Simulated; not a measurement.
Reference: Si (Fd-3m), PBEsol, finite-displacement electron-phonon coupling, linearised Boltzmann equation (plane waves, PAW, scalar-relativistic); axes and stresses refer to this cell.

```
Si
1.0
    0.00000     2.71685     2.71685
    2.71685     0.00000     2.71685
    2.71685     2.71685     0.00000
Si
2
Direct
  0.00000   0.00000   0.00000
  0.25000   0.25000   0.25000
```

The electron mobility at 300 K along x is 1470 cm²/(V·s).

**Question.** Change: hydrostatic pressure -5 GPa. What happens to electron mobility at 300 K along x?

**Answer.** electron mobility at 300 K along x falls to 1260 cm²/(V·s).

**Question.** Change: hydrostatic pressure 2 GPa. What happens to electron mobility at 300 K along x?

**Answer.** electron mobility at 300 K along x rises to 1540 cm²/(V·s).

**Question.** Change: hydrostatic pressure 4 GPa. What happens to electron mobility at 300 K along x?

**Answer.** electron mobility at 300 K along x grows to 1590 cm²/(V·s).

**Question.** Change: hydrostatic pressure 6 GPa. What happens to electron mobility at 300 K along x?

**Answer.** electron mobility at 300 K along x grows to 1640 cm²/(V·s).

**Question.** Change: hydrostatic pressure 9 GPa. What happens to electron mobility at 300 K along x?

**Answer.** electron mobility at 300 K along x grows to 1700 cm²/(V·s).

**Question.** Change: measured lattice constant, not relaxed. What happens to electron mobility at 300 K along x?

**Answer.** electron mobility at 300 K along x moves little, to 1480 cm²/(V·s).

Dilute carriers scattered by harmonic phonons alone; a coarser fine mesh moves the values by up to 2 %. Spin-orbit coupling is left out unless a row names it. Stresses and pressures are the targets of the relaxation.  The structure type is held under load, also where the real crystal would transform.
